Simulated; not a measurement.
**BaTiO3, response to strain**

Consider BaTiO3 (space group P4mm, No. 99).

```xyz
5
Lattice="3.9555 0.0000 0.0000 0.0000 3.9555 0.0000 0.0000 0.0000 4.0461" Properties=species:S:1:pos:R:3 pbc="T T T"
Ti     1.9777     1.9777     1.8090
Ba     0.0000     0.0000     3.7706
O      1.9777     1.9777     3.6488
O      1.9777     0.0000     1.6693
O      0.0000     1.9777     1.6693
```

Cartesian axes are those of the cell as printed.

Strains are applied to the cell and any free atomic positions relax; under biaxial strain the out-of-plane vector relaxes too.

The values are results of plane-wave PAW DFT at the PBEsol level (unnamed code 420 eV), no spin-orbit coupling, earlier PAW set, not measurements.

Task: Only one of these has a direct gap. Which?
A) isotropic strain −3.56 %
B) biaxial strain −1.04 %, plane normal [001], relaxed out of plane
C) biaxial strain −2.04 %, plane normal [001], relaxed out of plane
D) tensor shear ε_yz = −2.49 %
E) biaxial strain −1.40 %, plane normal [001], relaxed out of plane

Result: A, isotropic strain −3.56 %. Computed: biaxial strain −1.04 %, plane normal [001], relaxed out of plane: indirect, A → Γ; biaxial strain −2.04 %, plane normal [001], relaxed out of plane: indirect, A → Γ; isotropic strain −3.56 %: direct at Γ; biaxial strain −1.40 %, plane normal [001], relaxed out of plane: indirect, A → Γ; tensor shear ε_yz = −2.49 %: indirect, E → Γ

No phonon test of stability was made. The final runs are not spin-polarised. Labels are those of the standard path for the cell's own space group.
